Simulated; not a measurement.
O interstitial in beta Ga2O3 (start: void with 2O nearest, no. 3; 120-site cell, 2×2×2 shifted sampling). All values below come from PBE, PAW (plane waves to 420 eV). Total energies of the localised charge states, counted from that of charge +1, and their image corrections (point charge with alignment); the host's valence-band maximum lies at 7.561 eV on the cells' energy zero and its gap is 2.01 eV.

```tsv
charge	moment (μB)	E − E(first) (eV)	correction (eV)
+1	1.0	0.000	0.188
0	0.0	8.105	0.000
−1	1.0	17.743	0.047
−2	not spin-polarised	26.891	0.331
```

### Question
Derive the transition levels above the valence-band maximum and say which of them are thermodynamic.

### Answer
A level is the Fermi energy at which two charges have equal formation energy: ε(q/q′) = [E(q′) + corr(q′) − E(q) − corr(q)] / (q − q′) − E_VBM.
ε(+1/0) = [(8.105 + 0.000) − (0.000 + 0.188)] / 1 − 7.561 = 0.36 eV
ε(0/−1) = [(17.743 + 0.047) − (8.105 + 0.000)] / 1 − 7.561 = 2.12 eV
ε(−1/−2) = [(26.891 + 0.331) − (17.743 + 0.047)] / 1 − 7.561 = 1.87 eV
(0/−1) lies above (−1/−2), so charge −1 is never the most stable and neither of these two levels is thermodynamic. The direct level (0/−2) takes their place, midway between them and too close to the conduction-band edge to be placed inside the gap with confidence. Thermodynamic levels at least 0.1 eV inside the gap: (+1/0) at 0.36 eV. They hold to tenths of an eV in this cell. Charges with a result: +1, 0, −1, −2. Others weren't obtained, and one of them could lie lower, also by skipping a charge. The geometries come from one start. Flagged in the runs: a host whose relaxation on this sampling wasn't shown to rest, a strain field that reaches the edge of the cell.
